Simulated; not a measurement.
Diamond stretched along [111] (C, R-3m), PBE, rigid bands: Condition of this run: uniaxial stress along [111] of -55 GPa (compression positive) (the target of the relaxation). band gap 3.92 eV, N_c = 7.98e19 cm⁻³ and N_v = 2.83e19 cm⁻³ at 300 K, conductivity masses of 0.434 mₑ (electrons) and 0.489 mₑ (holes). Take k_BT = 0.02585 eV.

### Question
What built-in voltage has an abrupt junction with N_A = 1e17 and N_D = 1e17 cm⁻³, all dopants ionised?

### Answer
V_bi = E_g/e − (k_BT/e) ln(N_c N_v/(N_A N_D)) = 3.92 − 0.02585 × 12.33 = 3.60 V. It follows the computed gap one for one.

### Question
Find the intrinsic carrier density and the intrinsic Fermi level.

### Answer
n_i = √(N_c N_v) exp(−E_g/2k_BT) = 4.75e19 × exp(−75.82) = 5.6e-14 cm⁻³. The level lies (k_BT/2) ln(N_v/N_c) = -13 meV from mid-gap (positive towards the conduction band). Each 0.1 eV added to the gap lowers n_i by a factor of 6.9.

### Question
A film of it is 5 nm thick. Estimate the confinement energies in an infinite well.

### Answer
ħ²π²/(2m t²) = 0.376 eV·nm²/(m/mₑ × t²) gives 34.7 meV for electrons and 30.8 meV for holes, so the gap would widen to about 3.99 eV. Finite barriers and nonparabolic bands lower this, and with several valleys or bands the heaviest mass along the normal sets the lowest level, not this average.

Rigid, parabolic bands with the computed gap, which PBE puts too low for diamond, so the built-in voltage comes out too low and n_i far too high; masses take one relaxation time for all states. Spin-orbit coupling is left out. Geometry: cell and atoms relaxed with PBEsol.
